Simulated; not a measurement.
Terminations of the (111) surface of fcc Cu, measured from the surface 'clean 1x1'. Atoms come from or go to: Au: fcc Au, Bi: rhombohedral Bi, Co: hcp Co, ferromagnetic, Cu: fcc Cu, I: ½ I2(g), Ru: hcp Ru, Si: silicon, Sn: beta tin, Te: trigonal Te, V: bcc V. ΔE is the energy of forming the row's surface from that one (negative: more stable at these reservoirs); the vacuum level's shift is aligned on the shared bottom. No zero-point or thermal terms. These are constructed structures in small cells; real faces may alloy, dewet or reconstruct in larger ones, and not all known structures of the face are among them. Slabs of about 11 Å, Fermi-Dirac smearing of 0.1 eV. Bottom of the slabs: a bare face, its two planes held. Relaxed from the named starts with such symmetry as they have, on meshes of like density; energies extrapolated to zero smearing; spin only where a row says so; no spin-orbit coupling, no U. Brackets mark spin-polarised runs, whose order is one that fits the cell. A dash marks a value that is undefined for that row (no clear gap, or no work function of a gapped slab) or was not read reliably on its mesh.

Method: PBE (plane waves to 420 eV, PAW).

| surface | atoms added per 1x1 | ΔE per 1x1 (eV) | shift of the vacuum level (eV) | work function (eV) |
|---|---|---|---|---|
| a layer of Co in place of the third plane [spin, 1.6 μB a cell] | +1 Co, -1 Cu | 0.27 | -0.04 | 4.73 |
| p(2x2) layer of Bi, one a cell, on the site that continues the host's stacking | +0.25 Bi | … | -0.70 | 4.10 |
| p(2x2) layer of I, one a cell, on the site that continues the host's stacking | +0.25 I | -0.40 | -0.15 | 4.64 |
| (√3x√3)R30° surface alloy, Au on one Cu site of the top plane | +0.333 Au, -0.333 Cu | … | 0.21 | 5.01 |
| one row in 4 of the top plane missing | -0.25 Cu | 0.12 | -0.31 | 4.48 |
| a pseudomorphic layer of V in the other hollow [spin start, no net moment] | +1 V | 0.79 | 0.58 | 5.38 |
| p(2x2), one Cu site of the top plane empty | -0.25 Cu | 0.17 | -0.35 | 4.45 |
| a layer of Si in place of the third plane | -1 Cu, +1 Si | 0.27 | 0.04 | 4.87 |
| top plane shifted to the other hollow | none | 0.01 | 0.00 | 4.80 |
| a pseudomorphic layer of Ru in the host's stacking | +1 Ru | 0.86 | 0.71 | 5.49 |
| (√3x√3)R30° layer of Sn, one a cell, on the site that continues the host's stacking | +0.333 Sn | … | -0.47 | 4.32 |
| p(2x2) layer of Te, one a cell, on the site that continues the host's stacking | +0.25 Te | … | -0.04 | 4.75 |

**Question.** Fill in the missing entries.

**Answer.** 
- p(2x2) layer of Bi, one a cell, on the site that continues the host's stacking, ΔE per 1x1 (eV): -0.11
- (√3x√3)R30° surface alloy, Au on one Cu site of the top plane, ΔE per 1x1 (eV): -0.17
- (√3x√3)R30° layer of Sn, one a cell, on the site that continues the host's stacking, ΔE per 1x1 (eV): -0.12
- p(2x2) layer of Te, one a cell, on the site that continues the host's stacking, ΔE per 1x1 (eV): -0.31
